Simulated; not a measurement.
Output of an unnamed-code run (abridged):

```
WARN dft: RAYON_NUM_THREADS=1 ignored (pool sized by the plan → 1); use --threads N
basis.fft_grid_basis auto: the FFT boxes are laid along the combinations [[1, 0, 1], [0, 1, 1], [0, 0, 1]] of the cell's own vectors, 2.986, 2.952 and 6.840 Å …
Pseudopotentials: kind: paw
Pseudopotential: Cr, paw, valence charge 14
Pseudopotential: B, paw, valence charge 3
Crystal: 7 atoms, lattice volume = 57.384 Å³
Basis set: ecut = 420 eV, 1081 PW (Γ), FFT grids on a1+a3, a2+a3, a3, exchange–correlation on 40×40×96 points (8 copies of the dense FFT grid, shifted against one another)
Bands: 39, of which v1, the nominal top of the filled ones, is band 27 counted from 1 (26 counted from 0)
Symmetry: 8 space group operations
Space group: Immm (ITA 71), of the structure as read, at distance tolerance 3.9e-5 Å
Magnetic group: BNS 71.533 (UNI 631), of the structure as read, at distance tolerance 3.9e-5 Å
k-points: 95 of 512
PAW frozen core: Cr, regenerated for the run's functional, and the local potential with it
PAW frozen core: B, regenerated for the run's functional, and the local potential with it
Initial density: superposition of atomic densities (chi_scale 0.1, normalization cell)
Starting moments: Σ|m| = 9 μB on 3 of 7 sites
Initial wavefunctions: pseudopotential atomic-orbital guess
Eigensolver: davidson
Functional: x = pbesol(κ = 0.804, μ = 0.12345679012345678), c = pbesol(β = 0.046)
SCF iter   1: F=—  HF=-10678.600908 eV  |F-HF|=—  |Δ(HF+E_count)|=         —  Δρ=2.95e-1 (↑2.95e-1 ↓7.91e-2)  dr2=5.70e1  dr2_m=1.36e1  M=1.009 μB ∫|m|=1.312 μB  β_m=0.30  ethr=3.10e-3  ⟨swp⟩=5.8  Hψ=27052  notcnv=0
Mixer restart at iter 1: flushing history
all-band conjugate gradients solve this SCF's bands
preconditioner: auto → Kerker (q_TF=auto, 2.701 Å⁻¹)
spin=Collinear: Kerker preconditioning applied to the charge; magnetization (m = ρ↑ − ρ↓) channel mixes plain (no charge-response kernel on spin).
SCF iter   2: F=—  HF=-10666.517665 eV  |F-HF|=—  |Δ(HF+E_count)|=    1.21e1  Δρ=1.67e-1 (↑1.67e-1 ↓6.91e-2)  dr2=1.45e1  dr2_m=6.24e0  M=1.119 μB ∫|m|=1.364 μB  β_m=0.47  ethr=3.10e-3  ⟨swp⟩=3.0  Hψ=17513  notcnv=0  defer=649
   [... lines left out ...]
SCF iter  16: F=—  HF=-10661.684108 eV  |F-HF|=—  |Δ(HF+E_count)|=   3.92e-8  S|Δr|=    0.00e0  Δρ=3.55e-6 (↑3.55e-6 ↓3.18e-6)  dr2=7.41e-9  dr2_m=3.51e-9  M=-0.000 μB ∫|m|=0.000 μB  β_m=0.91  ethr=6.33e-11  ⟨swp⟩=3.4  Hψ=19234  notcnv=0
SCF iter  17: F=—  HF=-10661.684108 eV  |F-HF|=—  |Δ(HF+E_count)|=   3.93e-9  S|Δr|=    0.00e0  Δρ=3.22e-6 (↑2.30e-6 ↓3.22e-6)  dr2=3.08e-8  dr2_m=1.91e-10  M=0.000 μB ∫|m|=0.000 μB  β_m=0.86  ethr=1.37e-11  ⟨swp⟩=2.9  Hψ=14913  notcnv=0  recentre
SCF iter  18: F=—  HF=-10661.684108 eV  |F-HF|=—  |Δ(HF+E_count)|=   1.22e-9  S|Δr|=    0.00e0  Δρ=9.80e-7 (↑4.04e-7 ↓9.80e-7)  dr2=1.02e-9  dr2_m=1.34e-10  M=0.000 μB ∫|m|=0.000 μB  β_m=0.86  ethr=1.37e-11  ⟨swp⟩=2.0  Hψ=13337  notcnv=0
SCF iter  19: F=-10661.684108 eV  HF=-10661.684108 eV  |F-HF|=2.64e-10  |Δ(HF+E_count)|=  1.09e-11  S|Δr|=    0.00e0  Δρ=4.21e-7 (↑4.21e-7 ↓3.96e-7)  dr2=2.81e-10  dr2_m=4.51e-11  M=0.000 μB ∫|m|=0.000 μB  ethr=1.90e-12  ⟨swp⟩=2.0  Hψ=13328  notcnv=0
SCF 1 converged in 19 iterations: F = -10661.684108 eV  dr2 = 2.81e-10
WARN: the starting moments were not kept: the SCF closed with an absolute magnetisation of 4.5e-5 μB, where they sum to 9 μB in size (3 sites) …
Stability not checked (fill_not_monotonic)
SCF converged after 19 iterations
Magnetization: 0.0000 μB (27.0000 up, 27.0000 down)
Absolute magnetization: 0.0000 μB (∫|ρ↑−ρ↓|, with the PAW one-centre terms)
Spin contamination: 0.0000 ħ² per cell (⟨S²⟩ above its minimum at these occupations)
Per-site moments (μB) at R_I (Å): [(1.7299608910738083e-5, 0.8961042701294644), (1.7299608911000213e-5, 0.8961042701294649), (-6.548348117131563e-7, 0.728261996621024), (-6.548348116104639e-7, 0.7282619966210236), (2.1656901372858647e-6, [...]
Free energy (F): -10661.684108 eV
Harris-Foulkes:  -10661.684108 eV  (|F-HF|=2.64e-10)
Internal energy: -10661.684423 eV  (E = F + TS)
E sigma→0 (E₀):  -10661.684213 eV
Entropy (-TS):   0.000315 eV (0.045 meV/atom)
Fermi energy:    17.284909 eV
Step filling:    the computed levels leave a gap of 0.0108 eV = 0.1 smearing widths
--- Per-component energies (eV) ---
  E_band       = -422.736237
  E_kinetic    = 1232.716184
  E_local      = -4165.920919  (includes V_loc(G=0)·N_el)
   [... lines left out ...]
--- Stress (GPa, compression-positive) ---
      -13.619634       0.000000       0.000000
        0.000000     -19.565421       0.000000
        0.000000       0.000000     -10.670371
  P = ⅓ Tr σ = -14.6185 GPa (-146.185 kbar)
  The stress holds the Pulay correction. Without it, at fixed plane waves, as pw.x and ABINIT print it: P = -14.8235 GPa
--- Band table (eV; the first three rows and the last of 190) ---
  k-point 0 ↑: bands = ["-54.7053", "-54.4677", "-54.3986", "-26.2217", "-26.1871", "-26.1368", "-26.0323", "-25.9713", "-25.9062", "-25.8909", "-25.7669", "-25.7609", "3.1003", "5.6923", "7.6564", "12.0572", "13.1161", "13.6099", "13.7744", [...]
  k-point 1 ↑: bands = ["-54.7020", "-54.4597", "-54.4007", "-26.2381", "-26.1852", "-26.1581", "-26.0445", "-25.9842", "-25.9168", "-25.8917", "-25.7848", "-25.7577", "3.5494", "5.9750", "8.1410", "11.9391", "12.1647", "12.7416", "13.0236", [...]
  k-point 2 ↑: bands = ["-54.6942", "-54.4403", "-54.4057", "-26.2766", "-26.2042", "-26.1765", "-26.0749", "-26.0353", "-25.9286", "-25.8836", "-25.8217", "-25.7661", "4.7478", "6.7542", "9.1582", "10.5809", "11.2853", "11.7203", "12.8925", [...]
  k-point 94 ↓: bands = ["-54.7051", "-54.4684", "-54.3980", "-26.2222", "-26.2026", "-26.1378", "-26.0310", "-25.9319", "-25.9031", "-25.8916", "-25.7847", "-25.7689", "3.3371", "4.9250", "8.6764", "11.3606", "13.4271", "13.6051", "13.6206", [...]
```

The structure:

```
CELL_PARAMETERS angstrom
     -1.47600     1.49300     6.51000
      1.47600    -1.49300     6.51000
      1.47600     1.49300    -6.51000
ATOMIC_POSITIONS crystal
  Cr 0.18610 0.18610 0.00000
  Cr 0.81390 0.81390 0.00000
  B  0.36070 0.36070 0.00000
  B  0.63930 0.63930 0.00000
  Cr 0.00000 0.50000 0.50000
  B  0.43510 0.93510 0.50000
  B  0.56490 0.06490 0.50000
```
Moments meant for the start (each program seeds them in its own way; μB, in the order of the atoms Cr Cr B B Cr B B): 3.0 3.0 0.0 0.0 3.0 0.0 0.0.

Q: What input produced this log?

A: Other spellings and defaults could give the same log, and not every line can be read from it. The input that was run (DFT, PBEsol, plane waves, default PAW files made with PBE):

Unnamed-code input:
```yaml
# Cr3B4
crystal:
  lattice:
    - [-1.47600000, 1.49300000, 6.51000000]
    - [1.47600000, -1.49300000, 6.51000000]
    - [1.47600000, 1.49300000, -6.51000000]
  atoms:
    - { symbol: Cr, position: [0.18610000, 0.18610000, 0.00000000], spin: 3.0 }
    - { symbol: Cr, position: [0.81390000, 0.81390000, 0.00000000], spin: 3.0 }
    - { symbol: B, position: [0.36070000, 0.36070000, 0.00000000] }
    - { symbol: B, position: [0.63930000, 0.63930000, 0.00000000] }
    - { symbol: Cr, position: [0.00000000, 0.50000000, 0.50000000], spin: 3.0 }
    - { symbol: B, position: [0.43510000, 0.93510000, 0.50000000] }
    - { symbol: B, position: [0.56490000, 0.06490000, 0.50000000] }
basis:
  ecutwfc: 420.0 eV
kpoints:
  mp_grid:
    grid: [8, 8, 8]
hamiltonian:
  xc: pbesol
  pseudopotentials:
    kind: paw
magnetization:
  spin_polarized: true
scf:
  occupations:
    method: cold
    width: 0.1 eV
output:
  forces: true
  eigenvalues: true
  stress: true
```

The starting cell comes from a database of published, mostly measured structures (it also holds non-ambient and calculated ones), without a prior relaxation at this level. The starting moments vanished: the run ended non-magnetic, which need not be the lowest state. The program warned that a starting moment was not kept. With a pressure of about -15 GPa the cell is away from its equilibrium volume at this level. The unnamed code's pressure includes its estimate of the finite-basis (Pulay) stress.

The unnamed code is a quantum-chemistry and plane-wave program.
